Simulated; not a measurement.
# How the band gap of BaF2 (P6₃/mmc, No. 194, 6 atoms in the cell; start mp-8644; the Ni2In-type high-pressure phase, here at its PBEsol cell) moves with the method

No measured value is used here.

Q: Put these levels in order of the band gap that they give for BaF2 (P6₃/mmc, No. 194, 6 atoms in the cell; start mp-8644; the Ni2In-type high-pressure phase, here at its PBEsol cell), smallest first: G0W0@PBEsol+SOC, HSE06+SOC, LDA.

A: LDA (5.97 eV), HSE06+SOC (8.11 eV), G0W0@PBEsol+SOC (9.55 eV)

Computed values are for a static lattice. Levels without +SOC have no spin–orbit coupling; where heavier elements are present it shifts gaps, mostly down, and can invert bands.  A ± on a computed value is a rough bar: the spread of its extrapolation, a floor set from checks against published values, or a statistical error. G0W0@PBEsol+SOC: spin–orbit coupling enters as the shift of the gap found with a semilocal functional. Values are at the PBEsol cell. Cutoffs and k meshes differ between the levels. The program's density-functional and Hartree–Fock values are scalar-relativistic unless marked +SOC, with PAW data made under PBE.

A start named mp-… is a Materials Project structure, which need not be a measured phase.
